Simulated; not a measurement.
Subject: the energy of one form of ZrGeO3 over another. The value is E(A) − E(B), in meV per atom.

A: ZrGeO3 (Pnma), 20 atoms in the cell, strained in plane: a, b and their angle held; this is a structure built by hand that this text hasn't matched to a measured one, k-point mesh 6×6×4 on the run's own vectors.
```
ZrGeO3
1.0
    5.75585     0.00000     0.00001
    0.00000     5.75585     0.00004
    0.00001     0.00006     8.19673
Ge Zr O
4 4 12
Direct
  0.39338   0.54564   0.75270
  0.61007   0.45645   0.25272
  0.11010   0.04563   0.25272
  0.89340   0.95642   0.75271
  0.50181   0.00103   0.50266
  0.00180   0.50105   0.50267
  0.00170   0.50102   0.00268
  0.50170   0.00106   0.00265
  0.56149   0.06229   0.75270
  0.44200   0.93980   0.25271
  0.94200   0.56230   0.25270
  0.06143   0.43979   0.75271
  0.78740   0.78318   0.94584
  0.21603   0.21890   0.05960
  0.71604   0.28319   0.05960
  0.28740   0.71892   0.94582
  0.28743   0.71890   0.55961
  0.71608   0.28317   0.44582
  0.21608   0.21892   0.44583
  0.78741   0.78317   0.55959
```

B: ZrGeO3 (P4mm), 5 atoms in the cell, strained in plane: a, b and their angle held; this is a structure built by hand that this text hasn't matched to a measured one, k-point mesh 8×8×8 on the run's own vectors.
```
CELL_PARAMETERS angstrom
      4.07000     0.00000     0.00000
      0.00000     4.07000     0.00000
      0.00000     0.00000     4.28180
ATOMIC_POSITIONS crystal
  Ge 0.00000 0.00000 0.15286
  Zr 0.50000 0.50000 0.51826
  O  0.50000 0.50000 0.96271
  O  0.50000 0.00000 0.40177
  O  0.00000 0.50000 0.40177
```

All numbers come from an electronic-structure code, plane waves with PAW, the program's default PAW set, cutoff 420 eV, 500 eV for r2SCAN. The structures are at rest with r2SCAN, within the held lattices; other levels are single points on them. HSE06 runs on coarser k-point meshes, mended by the r2SCAN difference between the two meshes. Neutral cells; Fermi-Dirac smearing of at most 0.05 eV in the solids, energies taken to zero width. The lattices are those relaxed with r2SCAN or held as stated, so at other levels the solids can be strained, which adds to the spread. Larger cells are relaxed on a coarser mesh till forces fall under 0.03 eV/Å, which some starts already meet. A dispersion term (D3(BJ), or D4 for r2SCAN) was computed beside these levels and is taken off wherever the name lacks it. The PAW files were made for PBE and serve at the other functionals too. Space groups of crystals are read within 0.01 Å. No zero-point or thermal terms. The structures are the rest points that the relaxations reached, not proven lowest. No phonons were computed, so the higher form may be unstable once its symmetry is let go.

### Question
Predict the value from r2SCAN.

### Answer
-176 meV/atom for A less B, so ZrGeO3 (Pnma) (A) lies lower.

### Question
List the value at the remaining levels and say how far they part.

### Answer
```
Method  value (meV/atom)  less r2SCAN
------  ----------------  -----------
HSE06               -171            5
```

The levels shown span 5 meV/atom, from r2SCAN (-176) to HSE06 (-171).
